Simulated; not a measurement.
ZnCo2O4 with two functionals

Start from ZnCo2O4 (space group I-4, No. 82; a = 4.623 Å, c = 8.610 Å; ferrimagnetic).

(Cell as relaxed with PBE. This is a hypothetical polymorph with Co bonded to four O; real ZnCo2O4 is a spinel with octahedral, low-spin Co³⁺, so the metallic, magnetic state here isn't that of the known material.)

Levels (PAW): PBE (420 eV, scalar-relativistic without spin-orbit coupling); PBEsol (420 eV, spin-orbit coupling left out).

Each level relaxes its own structure.

| quantity | PBE | PBEsol |
|---|---|---|
| volume per atom | 13.14 Å³ | … |
| lattice parameter a | 4.623 Å | … |
| lattice parameter c | 8.610 Å | … |
| band gap | zero | … |
| magnetic state | ferrimagnetic | … |
| largest site moment | 2.26 μB | … |

Q: What does PBEsol give?

A: 
- volume per atom, PBEsol: 12.45 Å³
- lattice parameter a, PBEsol: 4.540 Å
- lattice parameter c, PBEsol: 8.454 Å
- band gap, PBEsol: zero
- magnetic state, PBEsol: ferrimagnetic
- largest site moment, PBEsol: 2.13 μB

PBE's volume per atom lies 0.697 Å³ above PBEsol's (5.6 %); PBE's lattice parameter a lies 0.083 Å above PBEsol's (1.8 %); PBE's lattice parameter c lies 0.156 Å above PBEsol's (1.8 %); PBE's largest site moment lies 0.13 μB above PBEsol's; the two agree on the band gap and magnetic state. Neither level is exact; PBEsol is the comparison here, not a measurement.

No phonon test of stability was made. Both runs started with parallel Co moments and ended with antiparallel ones. No Hubbard U is applied and the magnetic state is the run's own (ZnCo2O4 ferrimagnetic); magnetic orders that need larger cells were not tried and can change the gap.
